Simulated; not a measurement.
H on the unreconstructed (0001) surface of MoP (top plane P), one in a 2x2 cell, energies for each (36.4 Å²). Energies are against ½ H2(g), without zero-point or thermal terms; each row is named by its start. The relaxations kept the symmetry of the start, so a site may be a saddle point rather than a minimum.

Method: PBE (plane waves to 420 eV, PAW).

**Question.** Which site binds most strongly?
(A) bridge P-P (span 3.2 Å)
(B) over Mo at depth 1.6 Å
(C) top P

**Answer.** C, top P. Adsorption energies: top P -0.76 eV; over Mo at depth 1.6 Å 0.12 eV; bridge P-P (span 3.2 Å) 0.22 eV.
